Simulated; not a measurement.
The parent structure is WO3 (space group P4/nmm, No. 129; a = 5.343 Å, c = 4.015 Å). Axes: x, y, z lie along a, b, c of the conventional cell.

(Cell as relaxed with PBE.)

Levels (PAW): PBE (420 eV, no SOC); PBEsol (420 eV, without spin-orbit coupling).

Each level relaxes its own structure.

```
base                      PBE    PBEsol
-------------------  --------  --------
volume per atom      14.33 Å³  13.89 Å³
lattice parameter a   5.343 Å   5.315 Å
band gap              0.62 eV   0.57 eV
```

The change: uniaxial stress, 0.5 GPa tension along x, with the cell and atoms free to relax against it.

| quantity | PBE | PBEsol |
|---|---|---|
| strain response (xx, yy, zz) | (+0.23, −0.11, −0.08) % | (+0.23, −0.11, −0.06) % |
| shortest interatomic distance | 1.752 Å | 1.755 Å |
| valley order (the lowest conduction-band minima on the path, energy above the VBM, named in the base's zone) | Γ 0.62 eV; M (1/2, 1/2, 0) 1.80 eV | Γ 0.57 eV; M (1/2, 1/2, 0) 1.58 eV |

PBE's shortest interatomic distance lies 0.003 Å below PBEsol's (0.2 %); both order the valleys alike. Neither level is exact; PBEsol is the comparison here, not a measurement.

With W present, leaving out spin-orbit coupling can change the band edges. Beyond what the load breaks, stability against distortions was not tested.
